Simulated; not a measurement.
The (111) surface of silicon, Ge on all atoms bonded under the surface atoms, no caps (bottom of the slab: built like the top, H on every dangling bond, free)

Calculation: PBE (plane waves to 420 eV, PAW).

Slab: 9 atoms, 11.7 Å thick at the start with caps and adatoms (thin: gaps and levels are the slab's own); k 9x9x1, smearing 0.025 eV, dipole-corrected; 2 atoms held, the rest relaxed; held to the start's symmetry, so lower structures may exist; spin-polarised, ending with about 1.0 μB a cell; orders that need a larger cell were not tried, no spin-orbit, no U. In PBE it lies 0.21 eV a 1x1 cell over the lowest computed structure of the same composition (Ge on all surface atoms, no caps).

```json
{
  "gap_of_the_slab_on_its_k_mesh": "0.23 eV",
  "highest_filled_level_below_the_top_vacuum_level": "4.66 eV",
  "energy_released_by_relaxation": "0.034 eV",
  "magnetic_moment_of_the_cell": "1.00 μB",
  "cost": "around 100 core-seconds (rough)"
}
```
